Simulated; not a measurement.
```yaml
crystal:
  lattice:
    - [5.71838, 0.00002, 0.00000]
    - [0.00003, 9.53867, 0.00000]
    - [0.00000, 0.00000, 5.08430]
  atoms:
    - { symbol: Ti, position: [0.56347, 0.37403, 0.30392] }
    - { symbol: Hf, position: [0.58244, 0.87465, 0.29786] }
    - { symbol: Hf, position: [0.91756, 0.37465, 0.79786] }
    - { symbol: Ti, position: [0.93652, 0.87403, 0.80391] }
    - { symbol: Ti, position: [0.43653, 0.12597, 0.80392] }
    - { symbol: Hf, position: [0.41756, 0.62535, 0.79786] }
    - { symbol: Hf, position: [0.08244, 0.12535, 0.29786] }
    - { symbol: Ti, position: [0.06348, 0.62596, 0.30391] }
    - { symbol: O, position: [0.86086, 0.49945, 0.13239] }
    - { symbol: O, position: [0.87696, 0.98120, 0.11384] }
    - { symbol: O, position: [0.62304, 0.48120, 0.61384] }
    - { symbol: O, position: [0.63914, 0.99945, 0.63239] }
    - { symbol: O, position: [0.13914, 0.00055, 0.63239] }
    - { symbol: O, position: [0.12304, 0.51880, 0.61384] }
    - { symbol: O, position: [0.37696, 0.01880, 0.11384] }
    - { symbol: O, position: [0.36086, 0.50055, 0.13239] }
    - { symbol: O, position: [0.37150, 0.23998, 0.47014] }
    - { symbol: O, position: [0.35725, 0.73327, 0.44985] }
    - { symbol: O, position: [0.14275, 0.23327, 0.94985] }
    - { symbol: O, position: [0.12849, 0.73998, 0.97014] }
    - { symbol: O, position: [0.62850, 0.26002, 0.97014] }
    - { symbol: O, position: [0.64275, 0.76673, 0.94985] }
    - { symbol: O, position: [0.85725, 0.26673, 0.44985] }
    - { symbol: O, position: [0.87151, 0.76002, 0.47014] }
```

These are PBE (plane waves to 420 eV, PAW) values and carry that method's errors. No spin–orbit coupling; the runs are not spin-polarised; PBE gaps are too small against experiment. Its k-point mesh 4×2×4, Fermi–Dirac width 0.01 eV.

Give the composition and order of this alloy cell, and its volume, bond lengths and gap.

A 24-atom cell of (Hf,Ti)O2 started in the polar orthorhombic (Pca2_1) structure, site fractions Hf 0.500, Ti 0.500, short-range order -0.50 among the nearest mixed sites of the first mixed sublattice (0 is random, a negative value favours unlike neighbours), space group Pna2_1 at the end, an ordered arrangement that its symmetry holds.
- volume per atom = 11.56 Å³
- O–Ti bonds (within 1.22 times the sum of covalent radii) = 2.015 Å on average, from 1.885 to 2.255 (24)
- Hf–O bonds (within 1.22 times the sum of covalent radii) = 2.096 Å on average, from 2.018 to 2.178 (24)
- check of the structure type = not passed: over a tenth of the atoms count other neighbours than the ideal type within 1.2 times their shortest bond (scaled by covalent radii), so no mixing enthalpy is given
- PBE gap over the mesh and listed points off it = 2.97 eV
